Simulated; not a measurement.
The parent structure is TiN in the rock salt structure (space group Fm-3m, No. 225; a = 4.248 Å; relaxed with 0.1 eV smearing).

(Cell as relaxed with PBE.)

Levels (PAW): PBE (420 eV, spin-orbit coupling left out); r2SCAN (500 eV, no spin-orbit coupling).

Each level relaxes its own structure.

```csv
base,PBE,r2SCAN
volume per atom,9.58 Å³,9.48 Å³
lattice parameter a,4.248 Å,4.233 Å
band gap,zero,zero
```

It is then changed as follows: every lattice vector is shortened by 3.83 %, atoms relaxed at fixed cell.

| quantity | PBE | r2SCAN |
|---|---|---|
| energy relative to the base (free energy F) | +124 meV/atom | +131 meV/atom |
| pressure | 41.5 GPa | 44.2 GPa |

PBE's energy relative to the base lies 6.8 meV/atom below r2SCAN's; PBE's pressure lies 2.7 GPa below r2SCAN's. Neither level is exact; r2SCAN is the comparison here, not a measurement.

The cells carry an imposed strain or load. Whether these cells are dynamically stable was not tested. All final runs are without spin polarisation. An odd electron count without spin: TiN.
